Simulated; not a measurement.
## (GaN)9/(TaN)11 rock salt (001) superlattice on TaN (GaN and TaN held in this type, which need not be the stable form)

A (001) superlattice of 9 layers of GaN and 11 of TaN (both in the rock salt type), in-plane lattice that of TaN; the cell holds Ga9N20Ta11 (GaN and TaN held in this type, which need not be the stable form).

Calculation: PBE (plane waves to 420 eV, PAW). Spin–orbit coupling is left out; the runs are not spin-polarised. Its k-point mesh 12×12×1, Fermi–Dirac width 0.05 eV. The period and the atoms' heights are relaxed with the in-plane lattice fixed and the symmetry held at P4/mmm, so atoms can't shift sideways. The TaN planes pair up along the normal, and a structure of lower symmetry may lie lower in energy.

period: 43.50 Å
in-plane lattice vector: 3.125 Å
strain of bulk GaN held on this lattice, in plane and along the normal: +3.54 %, then -3.17 %
band offsets: not given, since the middle of a layer isn't like its bulk (the averaged potential bends, or planes rumple or pair)

```yaml
crystal:
  lattice:
    - [3.12506, 0.00000, 0.00000]
    - [0.00000, 3.12506, 0.00000]
    - [0.00000, 0.00000, 43.50013]
  atoms:
    - { symbol: Ga, position: [0.00000, 0.00000, 0.00303] }
    - { symbol: N, position: [0.50000, 0.50000, 0.99991] }
    - { symbol: Ga, position: [0.50000, 0.50000, 0.05021] }
    - { symbol: N, position: [0.00000, 0.00000, 0.04928] }
    - { symbol: Ga, position: [0.00000, 0.00000, 0.09820] }
    - { symbol: N, position: [0.50000, 0.50000, 0.09716] }
    - { symbol: Ga, position: [0.50000, 0.50000, 0.14582] }
    - { symbol: N, position: [0.00000, 0.00000, 0.14543] }
    - { symbol: Ga, position: [0.00000, 0.00000, 0.19348] }
    - { symbol: N, position: [0.50000, 0.50000, 0.19348] }
    - { symbol: Ga, position: [0.50000, 0.50000, 0.24115] }
    - { symbol: N, position: [0.00000, 0.00000, 0.24154] }
    - { symbol: Ga, position: [0.00000, 0.00000, 0.28877] }
    - { symbol: N, position: [0.50000, 0.50000, 0.28981] }
    - { symbol: Ga, position: [0.50000, 0.50000, 0.33676] }
    - { symbol: N, position: [0.00000, 0.00000, 0.33769] }
    - { symbol: Ga, position: [0.00000, 0.00000, 0.38394] }
    - { symbol: N, position: [0.50000, 0.50000, 0.38706] }
    - { symbol: Ta, position: [0.50000, 0.50000, 0.43849] }
    - { symbol: N, position: [0.00000, 0.00000, 0.43286] }
    - { symbol: Ta, position: [0.00000, 0.00000, 0.48485] }
    - { symbol: N, position: [0.50000, 0.50000, 0.49157] }
    - { symbol: Ta, position: [0.50000, 0.50000, 0.54295] }
    - { symbol: N, position: [0.00000, 0.00000, 0.53646] }
    - { symbol: Ta, position: [0.00000, 0.00000, 0.58837] }
    - { symbol: N, position: [0.50000, 0.50000, 0.59477] }
    - { symbol: Ta, position: [0.50000, 0.50000, 0.64474] }
    - { symbol: N, position: [0.00000, 0.00000, 0.64088] }
    - { symbol: Ta, position: [0.00000, 0.00000, 0.69348] }
    - { symbol: N, position: [0.50000, 0.50000, 0.69348] }
    - { symbol: Ta, position: [0.50000, 0.50000, 0.74223] }
    - { symbol: N, position: [0.00000, 0.00000, 0.74609] }
    - { symbol: Ta, position: [0.00000, 0.00000, 0.79860] }
    - { symbol: N, position: [0.50000, 0.50000, 0.79220] }
    - { symbol: Ta, position: [0.50000, 0.50000, 0.84402] }
    - { symbol: N, position: [0.00000, 0.00000, 0.85051] }
    - { symbol: Ta, position: [0.00000, 0.00000, 0.90212] }
    - { symbol: N, position: [0.50000, 0.50000, 0.89540] }
    - { symbol: Ta, position: [0.50000, 0.50000, 0.94848] }
    - { symbol: N, position: [0.00000, 0.00000, 0.95411] }
```
